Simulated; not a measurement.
Start from ZnSnP$_{2}$ in the chalcopyrite structure (space group I-42d, No. 122).

```
CELL_PARAMETERS angstrom
     -2.81093     2.81093     5.64086
      2.81093    -2.81093     5.64086
      2.81093     2.81093    -5.64086
ATOMIC_POSITIONS crystal
  Zn 0.75000 0.25000 0.50000
  Zn 0.00000 0.00000 0.00000
  Sn 0.25000 0.75000 0.50000
  Sn 0.50000 0.50000 0.00000
  P  0.10050 0.12500 0.47550
  P  0.64950 0.62500 0.52450
  P  0.37500 0.89950 0.02450
  P  0.87500 0.35050 0.97550
```

Cartesian axes are those of the cell as printed.

Method: PBEsol, PAW, 420 eV (scalar-relativistic without spin-orbit coupling), earlier PAW set.

The change: a pure shear with ε_xy = ε_yx = 0.0350; the atoms relax in the strained cell.

### Question
Predict the stress tensor and what it implies for the stiffness.

### Answer
Stress of the strained cell less that of the base (GPa, compression positive):
```
   0.17   -3.75    0.00
  -3.75    0.17    0.00
   0.00    0.00   -0.04
```

Then −Δσ/γ with γ = 2ε = 0.0700 gives secant stiffness values (nonlinear terms included at this strain): C66 ≈ 54 GPa.

As a check, the harmonic strain energy −½ V₀ Δσ:ε is 18 meV/atom; the computed energy rise is 18 meV/atom.

Stability against distortions was not tested.
